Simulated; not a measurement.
Band offsets of AlP less Si at a (110) junction, both in the zinc blende type on the lattice of Si, plain interfaces, from a 11/9 superlattice relaxed at PBE. Every level ran on that geometry; hybrids on coarser meshes.

Values marked by level come from PBE (plane waves to 420 eV, PAW); HSE06 (plane waves to 420 eV, PAW). Geometries and values that name no level are of the first. Spin–orbit coupling is left out; PBE gaps are too small against experiment. Its k-point mesh 6×5×1, Fermi–Dirac width 0.01 eV. HSE06 ran on meshes of its own (5×4×5, 4×3×1); its edges and gaps are taken over the mesh and over extra points off it, mostly where PBE has its edges.

```tsv
level	valence offset (eV)	conduction offset (eV)	alignment
PBE	-0.88	+0.07	–
HSE06 edges, PBE line-up	[?]	[?]	–
HSE06	[?]	[?]	–
```

Problem. Fill in the missing entries.

Solution. 
- HSE06 edges, PBE line-up, valence offset (eV): -1.03
- HSE06 edges, PBE line-up, conduction offset (eV): +0.05
- HSE06, valence offset (eV): -1.02
- HSE06, conduction offset (eV): +0.06

Against the last row, PBE's valence offset differs by +0.14 eV and its conduction offset by +0.01 eV (PBE less that row).
